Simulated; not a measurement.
## Migration barriers: In-vacancy pair in hcp Ru, neutral cell

Defect: In-vacancy pair (In on one host Ru site, one Ru site vacant) in hcp Ru, neutral cell. The numbers are results of PBE, PAW (plane waves to 420 eV), not measurements.

Settings: 36 host sites, the relaxed PBE lattice, a 2×2×2 k-point mesh shifted by half a step along c, smearing 0.10 eV, spin-restricted, no image-charge correction. No zero-point or tunnelling terms. Forms of the defect that were not tried may lie lower.

Barriers and site energies: single points on a 4×4×4 k-point mesh shifted by half a step along c at the bands' geometries. The second site's height over the lowest depends strongly on the mesh: 0.22 eV on the 2×2×2 mesh, 0.12 eV on the 4×4×4 one, so it is only rough.

```
Route                                                                                               Start site over the lowest site run (eV)  Hop (Å)  Forward barrier (eV)  Backward barrier (eV)                                                                       Neighbours at the start                              Neighbours at the saddle  Saddle order  Forward, on the band's own sampling (eV)
--------------------------------------------------------------------------------------------------  ----------------------------------------  -------  --------------------  ---------------------  --------------------------------------------------------------------------------------------  ----------------------------------------------------  ------------  ----------------------------------------
direct exchange of In with the vacancy (In-vacancy distance between ideal sites 2.66 Å throughout)                                      0.00     2.29                  0.77                   0.77                                      2 Ru at 2.68, 2 Ru at 2.71, 3 Ru at 2.78, 4 Ru at 2.86 Å                          4 Ru at 2.55, 4 Ru at 3.05 Å   first order                                      0.77
direct exchange of In with the vacancy (In-vacancy distance between ideal sites 2.72 Å throughout)                                      0.12     2.42                  0.79                   0.79  2 Ru at 2.70, 2 Ru at 2.74, Ru at 2.75, Ru at 2.76, 2 Ru at 2.78, 2 Ru at 2.83, Ru at 2.94 Å  Ru at 2.53, 2 Ru at 2.55, Ru at 2.65, 4 Ru at 2.93 Å   first order                                      0.77
```

Paths come from climbing-image nudged elastic band runs. Of the routes that converged and passed our checks, the lowest saddle point lies 0.77 eV above the lowest of the sites run (direct exchange of In with the vacancy (In-vacancy distance between ideal sites 2.66 Å throughout)); other sites, such as split forms, and other routes may lie lower. 

The whole set of runs took about 4 core-hours (a rough figure).
